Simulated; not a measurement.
Input and output of a self-consistent single point for CaB6 (P4mm, 7 atoms in the cell) (unnamed code).

Method: PBE (plane waves, PAW; the unnamed code).

```xyz
7
Lattice="4.1707 0.0000 0.0000 0.0000 4.1707 0.0000 0.0000 0.0000 4.1707" Properties=species:S:1:pos:R:3 pbc="T T T"
Ca     0.0000     0.0000     0.0500
B      3.3283     2.0854     2.0854
B      2.0854     0.8425     2.0854
B      2.0854     3.3283     2.0854
B      0.8425     2.0854     2.0854
B      2.0854     2.0854     3.3283
B      2.0854     2.0854     0.8425
```

Reference input (self-consistent single point, DFT, PBE, plane waves, default PAW files): basis.ecutwfc = 30.9 Ry; kpoints.mp_grid.grid = 6 6 6; hamiltonian.xc = pbe; hamiltonian.pseudopotentials = {kind: paw} (the program's default PAW files); scf.occupations.method = fermi_dirac; scf.occupations.width = 0.0037 Ry. This run's input differs from it in these lines:

Unnamed-code input:
```diff
@@ -18,3 +18,3 @@
   mp_grid:
-    grid: [6, 6, 6]
+    grid: [5, 5, 5]
 hamiltonian:
@@ -25,4 +25,3 @@
   occupations:
-    method: fermi_dirac
-    width: 0.0037 Ry
+    method: tetrahedron
 output:
```

Output (repeated stretches shortened):

```
SCF iter   1: F=—  HF=-2755.187539 eV  |F-HF|=—  |Δ(HF+E_count)|=         —  Δρ=1.44e-3  dr2=1.01e-3  ethr=1.77e-3  ⟨swp⟩=7.9  Hψ=2456  notcnv=0
all-band conjugate gradients solve this SCF's bands
preconditioner: auto → Resta (q_TF=auto, 2.328 Å⁻¹)
SCF iter   2: F=—  HF=-2755.188568 eV  |F-HF|=—  |Δ(HF+E_count)|=   1.03e-3  Δρ=7.57e-4  dr2=1.74e-4  ethr=3.62e-6  ⟨swp⟩=3.3  Hψ=939  notcnv=0  defer=31
SCF iter   3: F=—  HF=-2755.188835 eV  |F-HF|=—  |Δ(HF+E_count)|=   2.67e-4  Δρ=1.74e-4  dr2=1.15e-5  ethr=6.21e-7  ⟨swp⟩=2.4  Hψ=624  notcnv=0  defer=31
SCF iter   4: F=—  HF=-2755.188860 eV  |F-HF|=—  |Δ(HF+E_count)|=   2.46e-5  Δρ=2.39e-5  dr2=4.06e-7  ethr=4.09e-8  ⟨swp⟩=2.7  Hψ=645  notcnv=0  defer=31
SCF iter   5: F=-2755.188860 eV  HF=-2755.188860 eV  |F-HF|=1.14e-8  |Δ(HF+E_count)|=   3.59e-7  Δρ=6.95e-6  dr2=3.99e-8  ethr=3.57e-10  ⟨swp⟩=6.0  Hψ=1502  notcnv=0
the band table was not solved further: it holds the bands as the self-consistency loop left them (on a frozen-density pass, as that pass's own solve left …
SCF 1 converged in 5 iterations: F = -2755.188860 eV  dr2 = 3.99e-8
Stability not checked (fill_not_monotonic)
Free energy (F): -2755.188860 eV
Internal energy: -2755.188860 eV  (E = F + TS)
E sigma→0 (E₀):  -2755.188860 eV
Fermi energy:    8.188357 eV
--- Forces (eV/Å), atoms counted from 1 ---
  atom   1  Ca     0.00000000     0.00000000    -0.05212474
  atom   2  B     -0.09049615     0.00000000     0.01801124
  atom   3  B      0.00000000     0.09049615     0.01801124
  atom   4  B      0.00000000    -0.09049615     0.01801124
  atom   5  B      0.09049615     0.00000000     0.01801124
  atom   6  B      0.00000000     0.00000000    -0.09611400
  atom   7  B     -0.00000000     0.00000000     0.07621767
--- Stress (GPa, compression-positive) ---
       -2.354923       0.000000       0.000000
        0.000000      -2.354923       0.000000
        0.000000       0.000000      -2.324757
  P = ⅓ Tr σ = -2.3449 GPa (-23.449 kbar)
  The stress holds the Pulay correction. Without it, at fixed plane waves, as pw.x and ABINIT print it: P = -2.5852 GPa
```

The run converged in 5 iterations. Against the reference run the free energy goes up by 1.8 meV/atom, the pressure hardly changes (-2.44 to -2.34 GPa) and the largest force goes from 0.059 to 0.096 eV/Å.

The starting cell has typed, rounded lattice constants, without a prior relaxation at this level. Its lattice was rescaled by up to half a per cent. One atom was moved a little off its site on purpose. The unnamed code's pressure includes its estimate of the finite-basis (Pulay) stress.
